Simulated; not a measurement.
Structure of amorphous Si24O48H2 (periodic cell):

```xyz
74
Lattice="10.7572 0.3412 -0.4544 0.3412 9.8859 -0.1014 -0.4544 -0.1014 11.2055" Properties=species:S:1:pos:R:3 pbc="T T T"
Si     1.1711     3.9350     2.9349
Si     3.3987     9.4552    10.8026
Si     9.6113     9.8696     7.7132
Si     6.2320     6.2507     2.8300
Si     1.7476     1.2472     1.5638
Si     8.4185     0.9649     4.8963
Si     4.3002     4.1015     8.3110
Si     9.6301     1.1416    10.6113
Si     1.3358     6.0226    10.1841
Si     1.2483     3.9953     7.9856
Si     8.0619     6.1152     0.1713
Si    10.2456     8.0224     0.1211
Si     3.5843     6.9732     1.3186
Si     6.9171     8.5981     7.7849
Si     9.2465     3.5376     1.1098
Si     3.3956     9.6140     6.0981
Si     1.7981     8.3709     8.3873
Si     1.0760     7.1028     3.1752
Si     0.9408     9.4682     4.0426
Si     4.5526     0.9929     8.5335
Si     0.1057     4.9269     5.2641
Si     5.7507     5.8834     8.9250
Si     8.0383     3.9715     3.8574
Si     6.3063     8.7893     4.8530
O      5.6413     4.8472     7.6033
O      9.0243     2.2842     0.0879
O      0.9947     4.5590     9.5227
O      6.7896     5.4663    10.0919
O      1.8695     6.8306     8.8696
O      6.6996     4.9679     3.7883
O      6.8807     8.1261     6.2280
O      2.1584     9.2399     9.7487
O      4.7432     2.5973     8.7964
O      8.1629     3.4620     2.3002
O     10.5611     7.6952     1.6707
O      1.7838     0.0995     5.2459
O      2.3562     2.8062     2.2416
O      2.8656     8.4420     7.1444
O      7.3852     9.9750     4.4188
O      6.0540     7.4542     8.5937
O      4.7379     9.2517     5.1801
O      2.5392     7.6199     2.4042
O      9.8058     0.5434     4.0965
O      1.4702     5.4265     2.5215
O      0.8042     2.4279     7.9699
O      0.2980     8.8138     7.9091
O      4.2810     8.1797     0.3839
O      4.2891     5.2942     9.4892
O      0.0279     6.8191    10.7402
O      0.4949     6.3951     4.6413
O      9.3026     4.8695     4.4152
O      2.8500     4.0572     7.5766
O      1.0504     0.5349     2.7984
O      2.8530     5.9989     0.2122
O      3.1389     0.6961     0.9474
O      7.2284     6.3084     1.5446
O      4.7259     6.1203     2.1643
O      6.2917     7.6439     3.6870
O      8.7248     7.5445    -0.2022
O      8.4989     8.7567     8.2042
O      0.8116     1.4863     0.2617
O      0.3866     4.8510     6.8682
O      9.2090     4.9730     0.3678
O      1.0813     3.7695     4.5463
O     10.2787     9.6320    -0.1243
O      8.7316     0.7459     6.4921
O     10.7229     3.4566     1.7903
O      7.9831     2.5588     4.7004
O      4.1878     0.3000     9.9860
O      3.5072     0.9011     7.2710
O      5.9144     0.1961     8.0934
O      9.4678     1.1398     8.9851
H      0.0626     2.1592     8.5402
H      3.2610     3.0889     2.0099
```

All values below come from PBE, scalar-relativistic without spin-orbit coupling (plane waves to 420 eV, PAW). The usual formal charges leave 2 electrons over, so the level spacing at the Fermi energy parts defect or band states and needn't be the band gap.

It comes from a melt-quench run on a machine-learned potential (CHGNet), relaxed afterwards by DFT. O atoms were pushed apart under 1.9 Å during the dynamics, to hinder bonds among them. The hot cell started wider than the set density and was brought back towards it in steps. It is the lowest in DFT energy of 2 quenches. It is a model cell: composition and starting density were chosen by hand, and all elements were melted together. No dispersion term was used. Its density started from a set value of 2.02 and ended at 2.02 g/cm³. The simulated quench (nominally 390 K/ps over its main leg) is rapid and tends to freeze in more defects than a deposited or slowly cooled glass has. Values belong to this one cell and scatter from quench to quench. The volume was held where the preparation left it and the shape relaxed, at a PBE pressure of -2.2 GPa (tension). Stress components on the final sampling reach 2.3 GPa.

Cut-offs for bonds: Si-Si 2.60 Å, Si-O 1.98 Å, Si-H 1.70 Å, O-O 1.58 Å, O-H 1.16 Å, H-H 0.90 Å. Two cations that share two anions don't count as bonded, nor two that share one unless they lie closer than Si-Si 2.38 Å.

Q: Give the coordination numbers, mean bond lengths and angles.

A: 
* **Mean coordination of Si by anions**: 3.96 (1 with 3, 23 with 4); 2 close contacts or bonds to cations besides
* **Mean coordination of O**: 2.02 (47 with 2, 1 with 3)
* **Mean coordination of H**: 1.00 (2 with 1)
* **Mean Si-O bond**: 1.650 Å (spread 0.039 Å, 95 counted)
* **Mean Si-Si bond**: 2.523 Å (spread 0.000 Å, 1 counted)
* **Mean O-H bond**: 0.975 Å (spread 0.001 Å, 2 counted)
* **Bond angle at Si**: mean 109.3°, spread 8.8°
* **Bond angle at O**: mean 139.4°, spread 16.7°

Q: Which atoms depart from the most common coordination of their element, if all bonds count, Si-Si too?

A: Si18 has 5 (O35 1.67 Å, O50 1.73 Å, O42 1.73 Å, O44 1.84 Å, Si19 2.52 Å); Si19 has the usual 4 only with this Si-Si bond, as it binds just 3 O; O37 has 3 (H74 0.98 Å, Si1 1.78 Å, Si5 1.81 Å).

Q: What Bader charges do the atoms carry, from a run on the zone centre alone?

A: Means (range): Si +3.21 e (+2.11 to +3.29), O -1.63 e (-1.66 to -1.41), H +0.62 e (+0.60 to +0.65).
| atom | charge (e) |
|---|---|
| Si1 | +3.25 |
| Si2 | +3.28 |
| Si3 | +3.28 |
| Si4 | +3.29 |
| Si5 | +3.26 |
| Si6 | +3.27 |
| Si7 | +3.24 |
| Si8 | +3.29 |
| Si9 | +3.29 |
| Si10 | +3.27 |
| Si11 | +3.29 |
| Si12 | +3.29 |
| Si13 | +3.26 |
| Si14 | +3.28 |
| Si15 | +3.29 |
| Si16 | +3.27 |
| Si17 | +3.28 |
| Si18 | +2.89 |
| Si19 | +2.11 |
| Si20 | +3.28 |
| Si21 | +3.26 |
| Si22 | +3.25 |
| Si23 | +3.28 |
| Si24 | +3.28 |
| O25 | -1.61 |
| O26 | -1.63 |
| O27 | -1.64 |
| O28 | -1.65 |
| O29 | -1.64 |
| O30 | -1.63 |
| O31 | -1.64 |
| O32 | -1.65 |
| O33 | -1.64 |
| O34 | -1.65 |
| O35 | -1.65 |
| O36 | -1.64 |
| O37 | -1.47 |
| O38 | -1.64 |
| O39 | -1.64 |
| O40 | -1.64 |
| O41 | -1.64 |
| O42 | -1.63 |
| O43 | -1.64 |
| O44 | -1.62 |
| O45 | -1.41 |
| O46 | -1.65 |
| O47 | -1.64 |
| O48 | -1.62 |
| O49 | -1.66 |
| O50 | -1.63 |
| O51 | -1.65 |
| O52 | -1.64 |
| O53 | -1.64 |
| O54 | -1.64 |
| O55 | -1.64 |
| O56 | -1.66 |
| O57 | -1.64 |
| O58 | -1.64 |
| O59 | -1.64 |
| O60 | -1.63 |
| O61 | -1.64 |
| O62 | -1.64 |
| O63 | -1.65 |
| O64 | -1.64 |
| O65 | -1.66 |
| O66 | -1.65 |
| O67 | -1.65 |
| O68 | -1.63 |
| O69 | -1.64 |
| O70 | -1.64 |
| O71 | -1.65 |
| O72 | -1.63 |
| H73 | +0.60 |
| H74 | +0.65 |
